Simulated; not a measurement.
```yaml
crystal:
  lattice:
    - [12.54409, 0.00000, 0.00000]
    - [-6.27205, 10.86350, 0.00000]
    - [0.00000, 0.00000, 25.07000]
  atoms:
    - { symbol: B, position: [0.06667, 0.13337, 0.35639] }
    - { symbol: B, position: [0.06669, 0.33334, 0.35666] }
    - { symbol: B, position: [0.06663, 0.53333, 0.35606] }
    - { symbol: B, position: [0.06665, 0.73330, 0.35527] }
    - { symbol: B, position: [0.06670, 0.93333, 0.35639] }
    - { symbol: B, position: [0.26665, 0.13339, 0.35607] }
    - { symbol: B, position: [0.26670, 0.33336, 0.35527] }
    - { symbol: B, position: [0.26671, 0.53332, 0.35640] }
    - { symbol: B, position: [0.26662, 0.73329, 0.35640] }
    - { symbol: B, position: [0.26665, 0.93331, 0.35666] }
    - { symbol: B, position: [0.46668, 0.13333, 0.35656] }
    - { symbol: B, position: [0.46660, 0.33328, 0.35570] }
    - { symbol: B, position: [0.46667, 0.53329, 0.35606] }
    - { symbol: B, position: [0.46668, 0.73338, 0.35640] }
    - { symbol: B, position: [0.46671, 0.93337, 0.35606] }
    - { symbol: B, position: [0.66672, 0.13332, 0.35570] }
    - { symbol: B, position: [0.66667, 0.33333, 0.35660] }
    - { symbol: B, position: [0.66665, 0.53332, 0.35656] }
    - { symbol: B, position: [0.66666, 0.73335, 0.35666] }
    - { symbol: B, position: [0.66664, 0.93335, 0.35527] }
    - { symbol: B, position: [0.86661, 0.13327, 0.35607] }
    - { symbol: B, position: [0.86667, 0.33335, 0.35656] }
    - { symbol: B, position: [0.86668, 0.53340, 0.35570] }
    - { symbol: B, position: [0.86673, 0.73335, 0.35607] }
    - { symbol: B, position: [0.86663, 0.93330, 0.35639] }
    - { symbol: N, position: [0.13333, 0.06671, 0.35635] }
    - { symbol: N, position: [0.13340, 0.26674, 0.35593] }
    - { symbol: N, position: [0.13334, 0.46668, 0.35665] }
    - { symbol: N, position: [0.13327, 0.66660, 0.35539] }
    - { symbol: N, position: [0.13335, 0.86660, 0.35593] }
    - { symbol: N, position: [0.33330, 0.06668, 0.35683] }
    - { symbol: N, position: [0.33329, 0.26666, 0.35480] }
    - { symbol: N, position: [0.33340, 0.46666, 0.35539] }
    - { symbol: N, position: [0.33333, 0.66667, 0.35662] }
    - { symbol: N, position: [0.33335, 0.86666, 0.35665] }
    - { symbol: N, position: [0.53341, 0.06671, 0.35594] }
    - { symbol: N, position: [0.53329, 0.26664, 0.35635] }
    - { symbol: N, position: [0.53331, 0.46659, 0.35594] }
    - { symbol: N, position: [0.53332, 0.66665, 0.35665] }
    - { symbol: N, position: [0.53334, 0.86673, 0.35539] }
    - { symbol: N, position: [0.73334, 0.06663, 0.35480] }
    - { symbol: N, position: [0.73336, 0.26665, 0.35635] }
    - { symbol: N, position: [0.73335, 0.46671, 0.35635] }
    - { symbol: N, position: [0.73338, 0.66670, 0.35683] }
    - { symbol: N, position: [0.73326, 0.86665, 0.35593] }
    - { symbol: N, position: [0.93329, 0.06662, 0.35635] }
    - { symbol: N, position: [0.93332, 0.26662, 0.35683] }
    - { symbol: N, position: [0.93329, 0.46669, 0.35594] }
    - { symbol: N, position: [0.93337, 0.66671, 0.35480] }
    - { symbol: N, position: [0.93338, 0.86667, 0.35635] }
    - { symbol: Te, position: [0.12822, 0.94880, 0.49969] }
    - { symbol: Te, position: [0.20537, 0.71814, 0.49971] }
    - { symbol: Te, position: [0.43571, 0.02556, 0.49966] }
    - { symbol: Te, position: [0.05120, 0.17942, 0.49969] }
    - { symbol: Te, position: [0.28186, 0.48722, 0.49971] }
    - { symbol: Te, position: [0.51278, 0.79463, 0.49971] }
    - { symbol: Te, position: [0.74366, 0.10278, 0.49973] }
    - { symbol: Te, position: [0.35912, 0.25634, 0.49973] }
    - { symbol: Te, position: [0.58985, 0.56429, 0.49966] }
    - { symbol: Te, position: [0.82058, 0.87178, 0.49969] }
    - { symbol: Te, position: [0.66667, 0.33333, 0.49970] }
    - { symbol: Te, position: [0.89722, 0.64088, 0.49973] }
    - { symbol: Te, position: [0.97444, 0.41015, 0.49966] }
    - { symbol: Mo, position: [0.07694, 0.76928, 0.57246] }
    - { symbol: Mo, position: [0.15377, 0.53849, 0.57251] }
    - { symbol: Mo, position: [0.38472, 0.84623, 0.57251] }
    - { symbol: Mo, position: [0.00000, 0.00000, 0.57251] }
    - { symbol: Mo, position: [0.23072, 0.30766, 0.57246] }
    - { symbol: Mo, position: [0.46151, 0.61528, 0.57251] }
    - { symbol: Mo, position: [0.69234, 0.92306, 0.57246] }
    - { symbol: Mo, position: [0.30767, 0.07682, 0.57254] }
    - { symbol: Mo, position: [0.53861, 0.38478, 0.57249] }
    - { symbol: Mo, position: [0.76915, 0.69233, 0.57254] }
    - { symbol: Mo, position: [0.61522, 0.15382, 0.57249] }
    - { symbol: Mo, position: [0.84618, 0.46139, 0.57249] }
    - { symbol: Mo, position: [0.92318, 0.23085, 0.57254] }
    - { symbol: Te, position: [0.12815, 0.94865, 0.64535] }
    - { symbol: Te, position: [0.20516, 0.71803, 0.64532] }
    - { symbol: Te, position: [0.43589, 0.02563, 0.64538] }
    - { symbol: Te, position: [0.05135, 0.17950, 0.64535] }
    - { symbol: Te, position: [0.28197, 0.48712, 0.64532] }
    - { symbol: Te, position: [0.51288, 0.79484, 0.64532] }
    - { symbol: Te, position: [0.74354, 0.10255, 0.64530] }
    - { symbol: Te, position: [0.35901, 0.25646, 0.64530] }
    - { symbol: Te, position: [0.58974, 0.56411, 0.64538] }
    - { symbol: Te, position: [0.82050, 0.87185, 0.64535] }
    - { symbol: Te, position: [0.66667, 0.33333, 0.64533] }
    - { symbol: Te, position: [0.89745, 0.64099, 0.64530] }
    - { symbol: Te, position: [0.97437, 0.41026, 0.64538] }
```

All values below come from PBE+D3(BJ) (plane waves to 420 eV, PAW). No spin–orbit coupling; the runs are not spin-polarised; with elements this heavy it can move edges by tenths of an eV. Its k-point mesh 3×3×1, Fermi–Dirac width 0.01 eV. A dipole correction is on.

**Question.** Name the layers and their stacking, and give its binding, gap and band alignment.

**Answer.** MoTe2 (√13×√13) on hBN (5×5), twisted by 133.9° (MoTe2 trigonal-prismatic (1H); layers strained to one cell).
- step of the vacuum level across the stack (top less bottom) = +0.22 eV
- in-plane strain of MoTe2 against the same sheet relaxed alone = -0.7 %
- interaction energy of the frozen layers = -19.8 meV/Å²
- interaction energy without the D3 term at this geometry = +3.8 meV/Å²
- PBE gap over the mesh and listed points off it = 1.19 eV
- valence and conduction edges under the vacuum level of the lower face = 4.58 and 3.39 eV
- valence and conduction offsets, upper less lower, from the shift of the potential inside the sheets = +1.28 and -2.22 eV
- pair of offsets from the separate layers' vacuum levels = +1.01 and -2.49 eV
- alignment = type I (straddling)
